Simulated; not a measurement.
Consider the surface energy of the NaC16 slab, the mean of its two faces, with the listed reservoirs for the atoms in excess. Reaction: 16 C (graphite) + Na (bcc) → cell A.

Cell A: a slab of composition NaC16 built on C (graphite, P6₃/mmc) (0001), with 8 atoms on that crystal's sites, 17 atoms, hexagonal cell of 4.93 Å (21.0 Å²), symmetry P6/mmm within 0.02 Å, 4.5 Å thick under 16 Å of vacuum, in-plane vectors held at the crystal's; planes from bottom to top: C8 | Na | C8; foreign atoms: Na bound to 12 C at 2.68 Å; spin state with PBE: no moments, k-point mesh 7×7×1.
```yaml
crystal:
  lattice:
    - [4.92998, 0.00000, 0.00000]
    - [-2.46499, 4.26949, 0.00000]
    - [0.00000, 0.00000, 20.15960]
  atoms:
    - { symbol: C, position: [0.16696, 0.33393, 0.38735] }
    - { symbol: C, position: [0.33393, 0.16696, 0.38735] }
    - { symbol: C, position: [0.16696, 0.83304, 0.38735] }
    - { symbol: C, position: [0.33333, 0.66667, 0.38763] }
    - { symbol: C, position: [0.66667, 0.33333, 0.38763] }
    - { symbol: C, position: [0.83304, 0.16696, 0.38735] }
    - { symbol: C, position: [0.66607, 0.83304, 0.38735] }
    - { symbol: C, position: [0.83304, 0.66607, 0.38735] }
    - { symbol: Na, position: [0.00000, 0.00000, 0.50000] }
    - { symbol: C, position: [0.16696, 0.33393, 0.61265] }
    - { symbol: C, position: [0.33393, 0.16696, 0.61265] }
    - { symbol: C, position: [0.16696, 0.83304, 0.61265] }
    - { symbol: C, position: [0.33333, 0.66667, 0.61237] }
    - { symbol: C, position: [0.66667, 0.33333, 0.61237] }
    - { symbol: C, position: [0.83304, 0.16696, 0.61265] }
    - { symbol: C, position: [0.66607, 0.83304, 0.61265] }
    - { symbol: C, position: [0.83304, 0.66607, 0.61265] }
```

Reference: C (graphite, P6₃/mmc), 16 atoms in the cell, the relaxed perfect crystal repeated, atoms not moved again, k-point mesh 7×7×4 on the run's own vectors.

Reference: Na (bcc, Im-3m), 1 atom in the cell, k-point mesh 20×20×20 on the run's own vectors. Conventional cell: a = b = c = 4.083 Å, α = β = γ = 90.00°.

Plane-wave PAW calculations with the program, its default PAW set, cutoff 420 eV, 500 eV for r2SCAN. The structures are at rest with PBE+D3(BJ), within the held lattices; other levels are single points on them. Neutral cells; Fermi-Dirac smearing of at most 0.10 eV in the solids, energies taken to zero width. The lattices are those relaxed with PBE+D3(BJ) or held as stated, so at other levels the solids can be strained, which adds to the spread. A dispersion term (D3(BJ), or D4 for r2SCAN) was computed beside these levels and is taken off wherever the name lacks it. Nuclei at rest; no vibrational terms. The structures are the rest points that the relaxations reached, not proven lowest. No correction for cell size. Cell A has symmetry P6/mmm within 0.02 Å and got no random move, so less symmetric positions, which may lie lower, weren't tried.

Predict the value from PBE.

-0.01 J/m², for 16 C (graphite) + Na (bcc) → cell A.

What do the other levels give, and how wide is the spread?


```
Functional  value (J/m²)  less PBE
----------  ------------  --------
PBE+D3(BJ)          0.35      0.36
r2SCAN              0.04      0.05
r2SCAN+D4           0.24      0.25
```

The levels shown span 0.36 J/m², from PBE (-0.01) to PBE+D3(BJ) (0.35).
